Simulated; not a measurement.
## KF with two functionals, isotropic strain −2.09 %

Consider KF in the rock salt structure (space group Fm-3m, No. 225; a = 5.421 Å).

(Cell as relaxed with PBE.)

Levels (PAW): PBE (420 eV, without spin-orbit coupling); r2SCAN (500 eV, spin-orbit coupling left out).

Each level relaxes its own structure.

```csv
base,PBE,r2SCAN
volume per atom,19.91 Å³,18.80 Å³
lattice parameter a,5.421 Å,5.318 Å
band gap,5.96 eV,6.91 eV
```

The change: an isotropic linear strain of −2.09 %, atoms relaxed at fixed cell.

```tsv
quantity	PBE	r2SCAN
shift of the gap caused by the change	+0.33 eV	(withheld)
mean gap deformation potential ΔEg/Δln V	-5.2 eV	(withheld)
```

Task: Predict the r2SCAN column.

Result: 
- shift of the gap caused by the change, r2SCAN: +0.36 eV
- mean gap deformation potential ΔEg/Δln V, r2SCAN: -5.7 eV

PBE's shift of the gap caused by the change lies 0.03 eV below r2SCAN's; PBE's mean gap deformation potential ΔEg/Δln V lies 0.5 eV above r2SCAN's. Neither level is exact; r2SCAN is the comparison here, not a measurement.

Stability against distortions was not tested.
